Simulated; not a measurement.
Spinel HgCr2O4, treated with PBE (PAW).

Run with plane-wave cutoff 520 eV, 8×8×8 k mesh, Fermi–Dirac smearing 0.01 eV, spin-polarised with parallel moments, scalar-relativistic PAW data made under PBE.

Pressure at four volumes; x = ln(V/12.031 Å³). One pressure is withheld.

```json
[
 {"V (Å³/atom)": "11.550", "x": "-0.0408", "P (GPa)": "7.15"},
 {"V (Å³/atom)": "12.031", "x": "0.0000", "P (GPa)": "0.02"},
 {"V (Å³/atom)": "12.271", "x": "0.0198", "P (GPa)": "-2.99"},
 {"V (Å³/atom)": "12.512", "x": "0.0392", "P (GPa)": "?"}
]
```

Pass a parabola P(x) through the three rows shown, estimate the bulk modulus and its pressure derivative near zero pressure, and predict the withheld pressure.

Slopes between the rows: (0.02 − (7.15))/(0.0000 − (-0.0408)) = -174.75 and (-2.99 − (0.02))/(0.0198 − (0.0000)) = -152.02 GPa. Their difference over the span 0.0606 is c = 22.73/0.0606 = 375.1 GPa, so P(x) = 7.15 + (-174.75)(x − (-0.0408)) + 375.1 (x − (-0.0408))(x − (0.0000)). At the middle row B = −dP/dx = −[-174.75 + 375.1 × 0.0408] = 159.4 GPa, and B′ = dB/dP = 2c/B = 4.7. At x = 0.0392 the parabola gives -5.65 GPa; the run gives -5.66 GPa. The Birch–Murnaghan fit to the energies at all volumes has B0 = 159 GPa and B′ = 4.7.

Note: the magnetic order was assumed, not searched for or taken from measurement; functionals without U or exact exchange can leave correlated insulators metallic, so the missing gap need not be real.

Spin–orbit coupling is not included; it can open a gap where bands touch, and shift volumes and moduli.

The program is an electronic-structure code.
